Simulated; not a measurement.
This concerns the energy of the reaction as written. Reaction: 2 Si (diamond) + Ni (fcc) → cell A. Negative: the products are lower in energy.

Cell A: a sheet of composition NiSi2 laid out as a (111) plane of NiSi2 (Fm-3m), 3 atoms, hexagonal cell of 3.85 Å (12.8 Å²), symmetry P-3m1 within 0.02 Å, 1.1 Å thick under 16 Å of vacuum, in-plane vectors held at the crystal's; planes from bottom to top: Si | Ni | Si; all atoms within 0.5 Å of the crystal's sites, in a cell too small to show a reconstruction; a model cell; spin state with PBE: no moments, k-point mesh 9×9×1.
```
NiSi2
1.0
    3.84944     0.00000     0.00000
   -1.92472     3.33372     0.00000
    0.00000     0.00000    17.60812
Ni Si
1 2
Direct
  0.00000   0.00000   0.50000
  0.33333   0.66667   0.53215
  0.66667   0.33333   0.46785
```

Reference: Si (diamond, Fd-3m), 2 atoms in the cell, k-point mesh 10×10×10 on the run's own vectors. Conventional cell: a = b = c = 5.4700 Å, α = β = γ = 90.00°.

Reference: Ni (fcc, Fm-3m), 1 atom in the cell; spin state with PBE: net moment 0.6 μB a cell, k-point mesh 30×30×30 on the run's own vectors. Conventional cell: a = b = c = 3.521 Å, α = β = γ = 90.00°.

All numbers come from an electronic-structure code, plane waves with PAW, the program's default PAW set, cutoff 420 eV, 500 eV for r2SCAN. The structures are at rest with PBE, within the held lattices; other levels are single points on them. Neutral cells; Fermi-Dirac smearing of at most 0.10 eV in the solids, energies taken to zero width. The lattices are those relaxed with PBE or held as stated, so at other levels the solids can be strained, which adds to the spread. A dispersion term (D3(BJ), or D4 for r2SCAN) was computed beside these levels and is taken off wherever the name lacks it. No zero-point or thermal terms. Spin states are those reached from the starting moments, not proven ground states. Cell A has symmetry P-3m1 within 0.02 Å and got no random move, so less symmetric positions, which may lie lower, weren't tried.

Problem. Give the value at the level r2SCAN.

Solution. 0.83 eV, for 2 Si (diamond) + Ni (fcc) → cell A.

Problem. List the value at the remaining levels and say how far they part.

Solution. 
```json
[
 {"Functional": "PBE", "value (eV)": "0.63", "less r2SCAN": "-0.20"}
]
```

The levels shown span 0.20 eV, from PBE (0.63) to r2SCAN (0.83).
